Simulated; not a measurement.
Take InAs in the zinc blende structure (space group F-43m, No. 216; a = 6.087 Å) as the base.

The other end (x = 1) is GaAs in the zinc blende structure (space group F-43m, No. 216): 22.66 Å³/atom, gap 0.42 eV.

Level of theory: PBEsol, no spin-orbit coupling, earlier PAW set.

Base values:

| Quantity | Result |
|---|---|
| Volume per atom | 28.20 Å³ |

One thing is altered: Ga replaces 25.0 % of the In, ordered in a cell of 8 atoms (starting symmetry R3m) and fully relaxed.

Starting cell:

```
CELL_PARAMETERS angstrom
     -2.99301     0.00000    -2.99301
     -2.99301     2.99301     0.00000
      5.98603     8.97904    -8.97904
ATOMIC_POSITIONS crystal
  As 0.93750 0.93750 0.18750
  As 0.18750 0.18750 0.43750
  As 0.43750 0.43750 0.68750
  As 0.68750 0.68750 0.93750
  In 0.00000 0.00000 0.00000
  Ga 0.25000 0.25000 0.25000
  In 0.50000 0.50000 0.50000
  In 0.75000 0.75000 0.75000
```

Problem. Predict the new mixing energy, mean first-shell distances and volume per atom.

Solution. The mixing energy is +0.02 eV/atom (to 0.01 eV only: unlike meshes or grids); the mean first-shell distances comes out as In–As 2.616 Å (end compound 2.636 Å), Ga–As 2.524 Å (end compound 2.451 Å); the volume per atom drops by 1.38 Å³ to 26.82 Å³.

Each cell is one ordered arrangement of few atoms, which overstates ordering effects compared with a random alloy. No phonon test of stability was made. The final runs are not spin-polarised. A zero or small gap of In3GaAs4 and InAs can be the functional's error rather than a property of the material.
